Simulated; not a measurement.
Structure of amorphous In$_{24}$O$_{38}$Si (periodic cell):

```
CELL_PARAMETERS angstrom
      9.50813     0.05789    -0.28183
      0.05789     9.64129    -0.00891
     -0.28183    -0.00891     9.64198
ATOMIC_POSITIONS crystal
  In 0.89328 0.54609 0.36435
  In 0.32702 0.94468 0.36660
  In 0.44697 0.97771 0.00190
  In 0.27510 0.63210 0.98927
  In 0.15381 0.27886 0.92286
  In 0.94776 0.84453 0.22782
  In 0.66314 0.11214 0.34088
  In 0.41310 0.30476 0.19935
  In 0.61815 0.08186 0.67919
  In 0.83853 0.10902 0.98581
  In 0.23615 0.29850 0.54443
  In 0.97863 0.99001 0.55205
  In 0.60492 0.62147 0.16349
  In 0.02207 0.56545 0.75172
  In 0.66467 0.78819 0.51414
  In 0.87834 0.47363 0.03564
  In 0.37188 0.69015 0.66753
  In 0.53571 0.37984 0.87683
  In 0.09906 0.92533 0.90720
  In 0.03777 0.19367 0.26632
  In 0.72941 0.78135 0.87904
  In 0.26590 0.57432 0.34828
  In 0.58558 0.45573 0.53041
  In 0.90082 0.27892 0.66396
  O  0.16422 0.72837 0.77685
  O  0.07044 0.13412 0.05395
  O  0.65207 0.43663 0.05577
  O  0.37473 0.74594 0.44005
  O  0.56813 0.30957 0.36080
  O  0.10279 0.49542 0.97822
  O  0.61984 0.09455 0.90883
  O  0.77993 0.13523 0.54040
  O  0.74356 0.89358 0.70010
  O  0.88965 0.29945 0.88893
  O  0.12318 0.36169 0.72094
  O  0.11122 0.98038 0.30893
  O  0.20855 0.95508 0.57993
  O  0.86144 0.84621 0.43080
  O  0.23237 0.32761 0.31712
  O  0.91914 0.37653 0.23134
  O  0.35079 0.48481 0.54083
  O  0.44463 0.06953 0.20735
  O  0.40800 0.55881 0.84492
  O  0.04216 0.20130 0.49196
  O  0.89283 0.48769 0.57603
  O  0.84190 0.60196 0.85780
  O  0.54683 0.97571 0.46445
  O  0.26534 0.06360 0.85316
  O  0.26370 0.84187 0.04713
  O  0.82610 0.07530 0.21014
  O  0.66695 0.60078 0.38090
  O  0.90634 0.88873 0.00187
  O  0.43954 0.89977 0.74309
  O  0.39066 0.54868 0.17596
  O  0.82935 0.65935 0.16583
  O  0.59040 0.64188 0.65155
  O  0.07208 0.66427 0.33088
  O  0.98094 0.05851 0.76142
  O  0.63352 0.31734 0.69843
  O  0.57717 0.79440 0.02683
  O  0.37253 0.28896 0.98819
  O  0.38911 0.15615 0.63516
  Si 0.31790 0.01659 0.69918
```

Methods: PBE, scalar-relativistic without spin-orbit coupling; r2SCAN, scalar-relativistic without spin-orbit coupling; HSE06, scalar-relativistic without spin-orbit coupling. Neutral PBE cell, which sets geometry, pressure and energy: sampling: a 2×2×2 Γ-centred mesh; Fermi-Dirac width 0.02 eV; no spin polarisation. Exact exchange is cut at the faces of this 10 Å cell, which leaves hybrid gaps a finite-size error.

Preparation: random packing, a CHGNet melt and quench, and a DFT relaxation. O atoms were pushed apart under 1.9 Å during the dynamics, to hinder bonds among them. The hot cell started wider than the set density and was brought back towards it in steps. It is the lowest in DFT energy of 2 quenches. It is a model cell: composition and starting density were chosen by hand, and all elements were melted together. No dispersion term was used. Its density started from a set value of 6.30 and ended at 6.38 g/cm³. Cooling (nominally 220 K/ps over its main leg) ran many orders faster than in experiment, which tends to leave more defects and strain. A cell of this size samples the disorder only roughly. Volume and shape were free in the relaxation.

Question: Give the pressure and the spacing of the highest filled and lowest empty levels.

Answer: 
```json
{
 "Pressure on a 2×2×2 Γ-centred mesh": "0.11 GPa",
 "Largest force and stress component on that mesh (the relaxation ran on the zone centre alone)": "0.08 eV/Å and 0.2 GPa",
 "Level gap on a 2×2×2 Γ-centred mesh (PBE)": "0.30 eV",
 "Level gap at the zone centre (PBE)": "0.31 eV",
 "Level gap at the zone centre (r2SCAN)": "0.71 eV",
 "Level gap at the zone centre (HSE06)": "1.68 eV",
 "Distance between the nearest levels spread over more than a fifth of the atoms or a third of the atoms of their main element (six at least) (PBE, zone centre)": "0.62 eV"
}
```

Question: At PBE and the zone centre, how localised are the states just below and above the Fermi level (participation number: the atoms over which a state spreads)?

Answer: The highest filled state is spread over 3.7 atoms' worth, largest on O58, with weights by element (charge in smoothed Voronoi cells) O 0.95, In 0.05, Si 0.00. The lowest empty state is spread over 58.8 atoms' worth, largest on In2, with weights by element (charge in smoothed Voronoi cells) O 0.55, In 0.44, Si 0.00.

At PBE the levels at the filled edge of the gap are localised (band-tail or defect states), and the nearest spread-out levels lie 0.6 eV apart at the zone centre. The level gap of 0.30 eV is well above the smearing width of 0.02 eV, but it is a value of this one small cell.

Cut-offs for bonds: In-In 3.12 Å, In-O 2.70 Å, In-Si 2.78 Å, O-O 1.58 Å, O-Si 2.12 Å, Si-Si 2.60 Å. Two cations that share two anions don't count as bonded, nor two that share one unless they lie closer than In-In 3.04 Å, In-Si 2.71 Å, Si-Si 2.38 Å.
